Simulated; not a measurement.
Take TiB₂ (space group P6/mmm, No. 191; a = 3.017 Å, c = 3.185 Å) as the base. Axes: x lies along a and z along c of the hexagonal cell.

All numbers come from PBEsol (plane waves to 420 eV, PAW, without spin-orbit coupling).

For the base:

The pressure is 0.0 GPa and the shortest interatomic distance is 1.742 Å.

Perturbation: a pure shear with ε_xz = ε_zx = 0.0143, atoms relaxed at fixed cell.

Task: Estimate the effect on the energy relative to the base.

Result: The energy rises by 5.9 meV/atom.

Task: What does the calculation give for the pressure after the change?

Result: The pressure (mean of the normal stresses, compression positive) goes from zero to 0.3 GPa.

Task: Predict the new shortest interatomic distance.

Result: The shortest interatomic distance stays 1.742 Å.

A case with no gap was solved on a k-mesh chosen for an insulator, which is coarse for it. Without a gap, meshes like the base's 13×13×10 leave anisotropic stresses uncertain by several tenths of a GPa, and small strain energies with them. The cells carry an imposed strain or load. No phonon test of stability was made. All final runs are without spin polarisation.

The program is a first-principles code.
